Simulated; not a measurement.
The reference is Rh in the fcc (Cu type) structure (space group Fm-3m, No. 225; a = 3.755 Å; relaxed with 0.1 eV smearing). Axes: x, y, z lie along the cube axes.

Calculations: LDA (PAW; 420 eV plane waves; without spin-orbit coupling).

Before the change:

- Pressure: 0.0 GPa
- Shortest interatomic distance: 2.655 Å

Now apply this change: the cell is stretched by 2.00 % along z with no lateral relaxation, atoms relaxed at fixed cell.

Problem. How does this affect the pressure?

Solution. The pressure (mean of the normal stresses, compression positive) goes from zero to -5.9 GPa.

Problem. Estimate the effect on the energy relative to the base.

Solution. The energy rises by 7.9 meV/atom.

Problem. Estimate the effect on the shortest interatomic distance.

Solution. The shortest interatomic distance remains 2.655 Å.

The cells carry an imposed strain or load. Stability against distortions was not tested. The final runs are not spin-polarised. Rh lies near a magnetic instability that expansion can trigger; it was not tested.
